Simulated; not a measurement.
CdS (P6_3mc) under biaxial stress xx = yy (compression positive): hole mass along x by PBEsol with spin-orbit coupling, rigid bands (plane waves, PAW). The unloaded cell, whose axes the loads refer to:

```xyz
4
Lattice="4.1243 0.0000 0.0000 -2.0621 3.5717 0.0000 0.0000 0.0000 6.7092" Properties=species:S:1:pos:R:3 pbc="T T T"
Cd     2.0621     1.1906     3.3559
Cd     0.0000     2.3811     0.0013
S      2.0621     1.1906     5.8826
S      0.0000     2.3811     2.5280
```

```
biaxial stress xx = yy (compression positive) (GPa)  volume per atom (Å³)  hole mass along x (mₑ)
---------------------------------------------------  --------------------  ----------------------
-2                                                                  25.26                    1.56
-1                                                                  24.98                       ?
0                                                                   24.71                    1.17
1                                                                   24.43                    1.04
2                                                                   24.16                    1.01
```

Q: Fit a straight line to ln(hole mass along x) against the load over the rows given, and predict the row at -1 GPa.

A: The means are x̄ = 0.250 GPa and ȳ = 0.1627; Σ(x − x̄)(y − ȳ) = -0.9930 and Σ(x − x̄)² = 8.750, so the slope of the logarithm is -0.113 per GPa, and the rows given lie within 4.6 % of the line. At -1 GPa the line gives 1.36 mₑ; the calculation gives 1.40 mₑ, 3.1 % from it, which is within the scatter of the rows about the line. The rows given do show a bend: the mass falls much less from 1 to 2 GPa than from 0 to 1 GPa.

Masses are for dilute carriers at 300 K, harmonic means over directions unless an axis is named. Stresses and pressures are the targets of the relaxation. The structure type is held at every load. Geometry: cell and atoms relaxed with PBEsol.
